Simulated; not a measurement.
Response to strain in Pd

The reference is Pd in the fcc (Cu type) structure (space group Fm-3m, No. 225; a = 3.945 Å; relaxed with 0.1 eV smearing). Axes: x, y, z lie along the cube axes.

Strains are applied to the cell and any free atomic positions relax.

Calculations: PBE (PAW, no SOC).

Notes on the quantities. energy relative to the base: free energy F; pressure: mean of the normal stresses, compression positive.

```json
[
 {"variant": "base", "shortest interatomic distance": "2.790 Å", "energy relative to the base": "0 meV/atom", "pressure": "0.0 GPa"},
 {"variant": "tensor shear ε_xy = +0.29 %", "shortest interatomic distance": "2.782 Å", "energy relative to the base": "+0.1 meV/atom", "pressure": "0.0 GPa"},
 {"variant": "tensor shear ε_xy = +0.57 %", "shortest interatomic distance": "2.774 Å", "energy relative to the base": "+0.5 meV/atom", "pressure": "0.0 GPa"},
 {"variant": "tensor shear ε_xy = +1.14 %", "shortest interatomic distance": "2.758 Å", "energy relative to the base": "+1.8 meV/atom", "pressure": "0.1 GPa"},
 {"variant": "tensor shear ε_xy = +1.71 %", "shortest interatomic distance": "2.742 Å", "energy relative to the base": "+4.1 meV/atom", "pressure": "0.2 GPa"},
 {"variant": "tensor shear ε_xy = +2.00 %", "shortest interatomic distance": "2.734 Å", "energy relative to the base": "+5.6 meV/atom", "pressure": "0.3 GPa"},
 {"variant": "tensor shear ε_xy = +1.43 %", "shortest interatomic distance": "2.750 Å", "energy relative to the base": "+2.9 meV/atom", "pressure": "0.1 GPa"},
 {"variant": "tensor shear ε_xy = +0.86 %", "shortest interatomic distance": "2.766 Å", "energy relative to the base": "+1.0 meV/atom", "pressure": "0.0 GPa"}
]
```

No phonon test of stability was made. All final runs are without spin polarisation.
